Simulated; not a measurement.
Base system: NaCl in the rock salt structure (space group Fm-3m, No. 225; a = 5.6955 Å). Axes: x, y, z lie along the cube axes.

All numbers come from PBE (plane waves to 420 eV, PAW, no spin-orbit coupling).

Now apply this change: the cell is compressed by 1.00 % along z with no lateral relaxation, atoms relaxed at fixed cell.

**Question.** Predict the stress tensor and what it implies for the stiffness.

**Answer.** Stress of the strained cell less that of the base (GPa, compression positive):
```
   0.12    0.00    0.00
   0.00    0.12    0.00
   0.00    0.00    0.51
```

Then −Δσ_ii/ε with ε = -0.0100 gives relaxed-ion elastic constants: C33 ≈ 51 GPa.

Stability against distortions was not tested.

The program is a quantum-chemistry and plane-wave code.
